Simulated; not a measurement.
**A self-consistent single point of ZrMnF6 (Fm-3m, 8 atoms in the cell) with the unnamed code**

Level of theory: PBEsol, PAW files made with PBE (plane waves; the unnamed code).

Input as run:

Unnamed-code input:
```yaml
# ZrMnF6
crystal:
  lattice:
    - [0.00000000, 4.13559400, 4.13559400]
    - [4.13559400, 0.00000000, 4.13559400]
    - [4.13559400, 4.13559400, 0.00000000]
  atoms:
    - { symbol: Zr, position: [0.50000000, 0.50000000, 0.50000000] }
    - { symbol: Mn, position: [0.00000000, 0.00000000, 0.00000000], spin: 4.0 }
    - { symbol: F, position: [0.74500000, 0.25500000, 0.25500000] }
    - { symbol: F, position: [0.25500000, 0.74500000, 0.74500000] }
    - { symbol: F, position: [0.25500000, 0.74500000, 0.25500000] }
    - { symbol: F, position: [0.74500000, 0.25500000, 0.74500000] }
    - { symbol: F, position: [0.25500000, 0.25500000, 0.74500000] }
    - { symbol: F, position: [0.74500000, 0.74500000, 0.25500000] }
basis:
  ecutwfc: 420.0 eV
kpoints:
  mp_grid:
    grid: [4, 4, 4]
hamiltonian:
  xc: pbesol
  pseudopotentials:
    paw: { folder: ./paw }
    kind: paw
magnetization:
  spin_polarized: true
scf:
  occupations:
    method: fermi_dirac
    width: 0.02 eV
output:
  forces: true
  eigenvalues: true
  stress: true
```

The program printed (abridged):

```
WARN dft: RAYON_NUM_THREADS=1 ignored (pool sized by the plan → 1); use --threads N
Pseudopotentials: kind: paw
Pseudopotential: Zr, paw, valence charge 12
Pseudopotential: Mn, paw, valence charge 15
Pseudopotential: F, paw, valence charge 7
Crystal: 8 atoms, lattice volume = 141.463 Å³
Basis set: ecut = 420 eV, 2733 PW (Γ), exchange–correlation on 80×80×80 points (8 copies of the dense FFT grid, shifted against one another)
Bands: 45, of which v1, the nominal top of the filled ones, is band 35 counted from 1 (34 counted from 0)
Symmetry: 48 space group operations
Space group: Fm-3m (ITA 225), of the structure as read, at distance tolerance 5.2e-5 Å
Magnetic group: BNS 225.116 (UNI 1618), of the structure as read, at distance tolerance 5.2e-5 Å
k-points: 8 of 64
PAW frozen core: Zr, regenerated for the run's functional, and the local potential with it
PAW frozen core: Mn, regenerated for the run's functional, and the local potential with it
PAW frozen core: F, regenerated for the run's functional, and the local potential with it
Initial density: superposition of atomic densities (chi_scale 0.1, normalization cell, long waves kept (reshape's long-wave potential 0.02 eV rms))
Starting moments: Σ|m| = 4 μB on 1 of 8 sites
Initial wavefunctions: pseudopotential atomic-orbital guess
Eigensolver: davidson
Functional: x = pbesol(κ = 0.804, μ = 0.12345679012345678), c = pbesol(β = 0.046)
SCF iter   1: F=—  HF=-12816.435034 eV  |F-HF|=—  |Δ(HF+E_count)|=         —  Δρ=1.07e-1 (↑1.07e-1 ↓9.52e-2)  dr2=5.31e1  dr2_m=7.06e-1  M=5.000 μB ∫|m|=5.000 μB  β_m=0.30  ethr=3.10e-3  ⟨swp⟩=6.6  Hψ=2712  notcnv=0
Mixer restart at iter 1: flushing history
all-band conjugate gradients solve this SCF's bands
preconditioner: auto → Resta (q_TF=auto, 2.421 Å⁻¹)
spin=Collinear: Resta preconditioning applied to the charge; magnetization (m = ρ↑ − ρ↓) channel mixes plain (no charge-response kernel on spin).
SCF iter   2: F=—  HF=-12810.334921 eV  |F-HF|=—  |Δ(HF+E_count)|=    6.10e0  Δρ=4.84e-2 (↑4.84e-2 ↓1.89e-2)  dr2=4.04e0  dr2_m=1.08e0  M=5.000 μB ∫|m|=5.003 μB  β_m=0.34  ethr=3.10e-3  ⟨swp⟩=3.2  Hψ=1662  notcnv=0  defer=64
SCF iter   3: F=—  HF=-12809.350094 eV  |F-HF|=—  |Δ(HF+E_count)|=   9.85e-1  Δρ=2.67e-2 (↑2.67e-2 ↓1.43e-2)  dr2=1.45e0  dr2_m=3.85e-1  M=5.000 μB ∫|m|=5.007 μB  β_m=0.55  ethr=3.10e-3  ⟨swp⟩=2.1  Hψ=991  notcnv=0  defer=65
SCF iter   4: F=—  HF=-12808.757656 eV  |F-HF|=—  |Δ(HF+E_count)|=   5.92e-1  Δρ=4.61e-3 (↑4.61e-3 ↓4.09e-3)  dr2=1.01e-1  dr2_m=1.98e-3  M=5.000 μB ∫|m|=5.012 μB  β_m=0.78  ethr=2.10e-3  ⟨swp⟩=3.2  Hψ=1400  notcnv=0  defer=64
SCF iter   5: F=—  HF=-12808.811466 eV  |F-HF|=—  |Δ(HF+E_count)|=   5.38e-2  Δρ=1.41e-3 (↑1.07e-3 ↓1.41e-3)  dr2=1.06e-2  dr2_m=5.22e-4  M=5.000 μB ∫|m|=5.009 μB  β_m=0.86  ethr=1.46e-4  ⟨swp⟩=2.8  Hψ=1488  notcnv=0  defer=62
SCF iter   6: F=—  HF=-12808.820281 eV  |F-HF|=—  |Δ(HF+E_count)|=   8.81e-3  Δρ=1.07e-3 (↑1.07e-3 ↓8.52e-4)  dr2=3.87e-3  dr2_m=4.57e-5  M=5.000 μB ∫|m|=5.008 μB  β_m=0.78  ethr=1.54e-5  ⟨swp⟩=2.6  Hψ=1310  notcnv=0  defer=62
SCF iter   7: F=—  HF=-12808.821753 eV  |F-HF|=—  |Δ(HF+E_count)|=   1.47e-3  Δρ=4.39e-4 (↑4.39e-4 ↓3.00e-4)  dr2=9.29e-4  dr2_m=2.37e-5  M=5.000 μB ∫|m|=5.008 μB  β_m=0.89  ethr=5.61e-6  ⟨swp⟩=2.1  Hψ=1377  notcnv=0  defer=62
SCF iter   8: F=—  HF=-12808.824326 eV  |F-HF|=—  |Δ(HF+E_count)|=   2.57e-3  Δρ=1.26e-4 (↑9.90e-5 ↓1.26e-4)  dr2=9.97e-5  dr2_m=9.16e-7  M=5.000 μB ∫|m|=5.008 μB  β_m=0.92  ethr=1.35e-6  ⟨swp⟩=2.6  Hψ=1135  notcnv=0  defer=62
SCF iter   9: F=—  HF=-12808.824539 eV  |F-HF|=—  |Δ(HF+E_count)|=   2.13e-4  Δρ=8.43e-5 (↑2.80e-5 ↓8.43e-5)  dr2=1.14e-5  dr2_m=2.96e-6  M=5.000 μB ∫|m|=5.008 μB  β_m=0.96  ethr=1.44e-7  ⟨swp⟩=2.1  Hψ=1091  notcnv=0  defer=62
SCF iter  10: F=—  HF=-12808.824550 eV  |F-HF|=—  |Δ(HF+E_count)|=   1.08e-5  Δρ=7.45e-6 (↑4.98e-6 ↓7.45e-6)  dr2=4.17e-7  dr2_m=1.33e-8  M=5.000 μB ∫|m|=5.008 μB  β_m=0.98  ethr=1.66e-8  ⟨swp⟩=2.1  Hψ=1206  notcnv=0  defer=62
SCF iter  11: F=—  HF=-12808.824550 eV  |F-HF|=—  |Δ(HF+E_count)|=   1.38e-7  Δρ=2.39e-6 (↑2.39e-6 ↓1.12e-6)  dr2=1.10e-8  dr2_m=9.90e-10  M=5.000 μB ∫|m|=5.008 μB  β_m=0.99  ethr=6.04e-10  ⟨swp⟩=2.1  Hψ=1154  notcnv=0  defer=62
SCF iter  12: F=-12808.824550 eV  HF=-12808.824550 eV  |F-HF|=3.78e-10  |Δ(HF+E_count)|=   1.61e-9  Δρ=2.53e-7 (↑2.53e-7 ↓2.14e-7)  dr2=2.40e-10  dr2_m=8.11e-12  M=5.000 μB ∫|m|=5.008 μB  ethr=1.60e-11  ⟨swp⟩=9.3  Hψ=2993  notcnv=0
SCF 1 converged in 12 iterations: F = -12808.824550 eV  dr2 = 2.40e-10
SCF converged after 12 iterations
Magnetization: 5.0000 μB (37.0000 up, 32.0000 down)
Absolute magnetization: 5.0084 μB (∫|ρ↑−ρ↓|, with the PAW one-centre terms)
Spin contamination: 0.0033 ħ² per cell (⟨S²⟩ above its minimum at these occupations)
Per-site moments (μB) at R_I (Å): [(0.02368750604251301, 0.83590693725), (4.185076290171484, 0.87002558775), (0.02924822627668212, 0.8359069372500002), (0.029248226276682047, 0.83590693725), (0.02924822627668223, 0.8359069372500002), [...]
Free energy (F): -12808.824550 eV
Harris-Foulkes:  -12808.824550 eV  (|F-HF|=3.78e-10)
Internal energy: -12808.824550 eV  (E = F + TS)
E sigma→0 (E₀):  -12808.824550 eV
Fermi energy:    4.436872 eV
--- Per-component energies (eV) ---
  E_band       = -952.167444
  E_kinetic    = 1805.151809
  E_local      = -8987.432055  (includes V_loc(G=0)·N_el)
  E_nonlocal   = 1071.932201
  E_hartree    = 3474.314755
  E_xc         = -710.852468
  E_vxc        = -900.162360  (∫ρ·V_xc dr)
  E_paw        = -5402.781284  (= ΣΔE_a)
  E_vpaw       = -890.290838  (= ΣTr[D̂ρ^β])
  E_aug_tail   = 0.004276  (compensation charges beyond the density's cutoff)
  E_ewald      = -4059.751811
  E_core_change = 0.590028  (= ΣΔE_core)
  E_smearing   = -0.000000  (= −TS)
  E_closure    = 0.000000  (closes the sum)
  Σ components = -12808.824550   (vs F -12808.824550, Δ=0.00e0)
--- Forces (eV/Å), atoms counted from 1 ---
  atom   1  Zr     0.00000000    -0.00000000     0.00000000
  atom   2  Mn    -0.00000000     0.00000000    -0.00000000
  atom   3  F      0.23653741     0.00000000    -0.00000000
  atom   4  F     -0.23653741    -0.00000000    -0.00000000
  atom   5  F      0.00000000     0.23653741    -0.00000000
  atom   6  F      0.00000000    -0.23653741     0.00000000
  atom   7  F     -0.00000000     0.00000000     0.23653741
  atom   8  F     -0.00000000    -0.00000000    -0.23653741
  max |Σ_I F_I| component: 1.11e-16 eV/Å
--- Stress (GPa, compression-positive) ---
       -2.082632      -0.000000       0.000000
       -0.000000      -2.082632       0.000000
       -0.000000       0.000000      -2.082632
  P = ⅓ Tr σ = -2.0826 GPa (-20.826 kbar)
  The stress holds the Pulay correction. Without it, at fixed plane waves, as pw.x and ABINIT print it: P = -2.4142 GPa
--- Band table (eV; the first three rows and the last of 16) ---
  k-point 0 ↑: bands = ["-77.0606", "-46.5774", "-45.9613", "-45.9613", "-45.9613", "-25.1453", "-25.1453", "-25.1453", "-20.4425", "-20.2452", "-20.2452", "-19.4496", "-19.4496", "-19.4496", "-4.0097", "-3.8704", "-3.8704", "-2.8137", "-2.8137", [...]
  k-point 1 ↑: bands = ["-77.0606", "-46.5774", "-45.9613", "-45.9613", "-45.9613", "-25.1497", "-25.1451", "-25.1451", "-20.3683", "-20.2545", "-20.2545", "-19.5275", "-19.4398", "-19.4398", "-3.7677", "-3.7677", "-3.7596", "-2.7560", "-2.6501", [...]
  k-point 2 ↑: bands = ["-77.0606", "-46.5774", "-45.9613", "-45.9613", "-45.9613", "-25.1541", "-25.1449", "-25.1449", "-20.2773", "-20.2636", "-20.2636", "-19.6222", "-19.4302", "-19.4302", "-3.6402", "-3.6402", "-3.2248", "-3.1130", "-2.5844", [...]
  k-point 7 ↓: bands = ["-72.0463", "-46.5465", "-41.0360", "-41.0360", "-41.0360", "-25.1094", "-25.1084", "-25.1084", "-20.3050", "-20.2104", "-20.1873", "-19.4252", "-19.3950", "-19.3950", "-4.0425", "-3.5287", "-3.0719", "-2.4686", "-2.4686", [...]
```

The run converged in 12 iterations.

The starting cell comes from a database of computed structures (which also holds hypothetical and non-ambient phases and stackings), without a prior relaxation at this level. Its lattice was rescaled by a random factor within 2.5 % of one. With one magnetic atom in the cell only a parallel order is possible. The unnamed code's pressure includes its estimate of the finite-basis (Pulay) stress.
